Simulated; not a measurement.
System: cubic perovskite RbZnF3. Method: PBEsol-D3(BJ) (PAW).

Output (set-up and result lines):

```
Crystal: 5 atoms, lattice volume = 66.295 Å³
Basis set: ecut = 520 eV, 1791 PW (Γ), exchange–correlation on 64×64×64 points (8 copies of the dense FFT grid, shifted against one another)
Bands: 26, of which v1, the nominal top of the filled ones, is band 21 counted from 1 (20 counted from 0)
Symmetry: 48 space group operations
Space group: Pm-3m (ITA 221), of the structure as read, at distance tolerance 4.0e-5 Å
k-points: 35 of 512
Functional: x = pbesol(κ = 0.804, μ = 0.12345679012345678), c = pbesol(β = 0.046)
SCF iter   1: F=—  HF=-8904.327265 eV  |F-HF|=—  |Δ(HF+E_count)|=         —  Δρ=1.45e-2  dr2=8.95e-2
SCF iter   2: F=—  HF=-8904.300381 eV  |F-HF|=—  |Δ(HF+E_count)|=   2.69e-2  Δρ=2.47e-3  dr2=1.40e-3
  ...
SCF iter   8: F=—  HF=-8904.300400 eV  |F-HF|=—  |Δ(HF+E_count)|=   9.99e-9  Δρ=8.86e-7  dr2=9.14e-10
SCF iter   9: F=-8904.300400 eV  HF=-8904.300400 eV  |F-HF|=2.00e-11  |Δ(HF+E_count)|=  3.37e-10  Δρ=2.24e-7  dr2=2.33e-11
SCF 1 converged in 9 iterations: F = -8904.300400 eV  dr2 = 2.33e-11
SCF converged after 9 iterations
Free energy (F): -8904.300400 eV
Internal energy: -8904.300400 eV  (E = F + TS)
E sigma→0 (E₀):  -8904.300400 eV
Fermi energy:    6.975401 eV
--- Forces (eV/Å), atoms counted from 1 ---
  atom   1  Rb    -0.00000000     0.00000000     0.00000000
  atom   2  Zn     0.00000000     0.00000000     0.00000000
  atom   3  F      0.00000000    -0.00000000     0.00000000
  atom   4  F      0.00000000     0.00000000     0.00000000
  atom   5  F      0.00000000    -0.00000000     0.00000000
--- Stress (GPa, compression-positive) ---
        1.776757       0.000000       0.000000
        0.000000       1.776757      -0.000000
       -0.000000       0.000000       1.776757
  P = ⅓ Tr σ = 1.7768 GPa (17.768 kbar)
```

Task: Write an input file that could have produced this run (the log leaves some choices open).

Result: This is not unique; one that fits is 
Input:
```yaml
crystal:
  lattice:
    - [4.0472493146, 0.0, 0.0]
    - [0.0, 4.0472493146, 0.0]
    - [0.0, 0.0, 4.0472493146]
  atoms:
    - { symbol: Rb, position: [0.0, 0.0, 0.0] }
    - { symbol: Zn, position: [0.5, 0.5, 0.5] }
    - { symbol: F, position: [0.5, 0.0, 0.5] }
    - { symbol: F, position: [0.0, 0.5, 0.5] }
    - { symbol: F, position: [0.5, 0.5, 0.0] }
basis:
  ecutwfc: 520
  ecutrho_ratio: 4
  xc_grid: 2
kpoints:
  mp_grid: { grid: [8, 8, 8] }
hamiltonian:
  xc: pbesol
  dispersion: d3bj
  pseudopotentials: { kind: paw }
scf:
  occupations: { method: fermi_dirac, width: 0.01 }
  convergence: { dr2_threshold: 0.0000000005 }
output:
  forces: true
  stress: true
  eigenvalues: true
```

The cell is one volume of an energy–volume scan, off the minimum.

The PAW data were made under PBE.

Note: the volume lies 5 % below that of the published cell.

The program is a code for electronic structure.
